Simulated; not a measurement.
TiO2: response to strain

The parent structure is TiO₂ in the rutile structure (space group P4_2/mnm, No. 136).

```yaml
crystal:
  lattice:
    - [4.54810, 0.00000, 0.00000]
    - [0.00000, 4.54810, 0.00000]
    - [0.00000, 0.00000, 2.91711]
  atoms:
    - { symbol: Ti, position: [0.00000, 0.00000, 0.00000] }
    - { symbol: Ti, position: [0.50000, 0.50000, 0.50000] }
    - { symbol: O, position: [0.30396, 0.30396, 0.00000] }
    - { symbol: O, position: [0.80396, 0.19604, 0.50000] }
    - { symbol: O, position: [0.19604, 0.80396, 0.50000] }
    - { symbol: O, position: [0.69604, 0.69604, 0.00000] }
```

Cartesian axes are those of the cell as printed.

Strains are applied to the cell and any free atomic positions relax.

The values are results of LDA (PAW; 420 eV plane waves; no spin-orbit coupling), not measurements.

Notes on the quantities. energy relative to the base: free energy F.

```json
[
 {"case": "base", "electron mass": "0.52 mₑ along c, 1.1 mₑ across (at Γ)", "energy relative to the base": "0 meV/atom", "volume per atom": "10.06 Å³"},
 {"case": "tensor shear ε_xz = +1.33 %", "electron mass": "0.51 mₑ along z, 1.1 mₑ across (at Γ)", "energy relative to the base": "+2.8 meV/atom", "volume per atom": "10.06 Å³"},
 {"case": "tensor shear ε_xz = +0.33 %", "electron mass": "0.51 mₑ along z, 1.1 mₑ across (at Γ)", "energy relative to the base": "+0.2 meV/atom", "volume per atom": "10.06 Å³"},
 {"case": "tensor shear ε_xz = +0.67 %", "electron mass": "0.51 mₑ along z, 1.1 mₑ across (at Γ)", "energy relative to the base": "?", "volume per atom": "10.06 Å³"},
 {"case": "tensor shear ε_xz = +2.00 %", "electron mass": "–", "energy relative to the base": "+6.3 meV/atom", "volume per atom": "10.05 Å³"},
 {"case": "tensor shear ε_xz = +1.00 %", "electron mass": "0.51 mₑ along z, 1.1 mₑ across (at Γ)", "energy relative to the base": "?", "volume per atom": "10.06 Å³"},
 {"case": "tensor shear ε_xz = +1.67 %", "electron mass": "0.51 mₑ along z, 1.1 mₑ across (at Γ)", "energy relative to the base": "+4.4 meV/atom", "volume per atom": "10.05 Å³"}
]
```

Task: What belongs in the blanks?

Result: 
- tensor shear ε_xz = +0.67 %, energy relative to the base: +0.7 meV/atom
- tensor shear ε_xz = +1.00 %, energy relative to the base: +1.6 meV/atom

The levels and masses belong to the bands next to the band gap. Effective masses come from finite differences of ±0.01 Å⁻¹. Stability against distortions was not tested. The final runs are not spin-polarised.
